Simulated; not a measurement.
# What restacking half-layers (two atomic sheets a cell, second turned by 180° and not shifted, start Pmn2_1) does to GeSe

The parent structure is GeSe in the GeS type structure (space group Pnma, No. 62; a = 10.520 Å, b = 3.824 Å, c = 4.143 Å; layered, stacked along the Cartesian x axis).

It is then changed as follows: each GeSe layer, which is two atomic sheets thick, is cut into its single sheets, and these are restacked (two sheets a cell, second turned by 180° and not shifted, start Pmn2_1; a/√3 is a third of the long diagonal of a hexagonal layer's cell, and shifts in brackets are in units of the in-plane vectors) and relaxed. The original layers are thus already broken up at the start, and in the relaxation the sheets join into a tetragonal, polar distortion of rock salt (I4mm, No. 107; a = 3.888 Å, c = 5.511 Å) in which each atom has six neighbours, so the shifts below compare two structure types rather than two stackings.

Method: PBEsol-D3(BJ), PAW, cutoff 420 eV, no SOC. Settings: 12×12×12 k-points, 0.05 eV Fermi–Dirac smearing, for the changed cell.

```json
[
 {"quantity": "volume per atom", "base": "20.83 Å³", "changed": "20.83 Å³", "shift": "0.00 Å³"},
 {"quantity": "shortest interatomic distance", "base": "255.9 pm", "changed": "263.5 pm", "shift": "+7.6 pm"},
 {"quantity": "energy relative to the base (σ→0) (to 0.01 eV only: unlike meshes or grids)", "base": "0.00 eV/atom", "changed": "-0.01 eV/atom", "shift": "-0.01 eV/atom"},
 {"quantity": "band gap", "base": "0.11 eV", "changed": "0.31 eV", "shift": "+0.194 eV"},
 {"quantity": "gap character (in this cell's own zone, which can be folded)", "base": "–", "changed": "indirect, N → P–N (90 % along)", "shift": "–"}
]
```

Whether these cells are dynamically stable was not tested. The D3 term's C6 switches between coordination references near this geometry, which can add small steps to energies. A zero or small gap of GeSe can be the functional's error rather than a property of the material. Labels are those of the standard path for the cell's own space group.
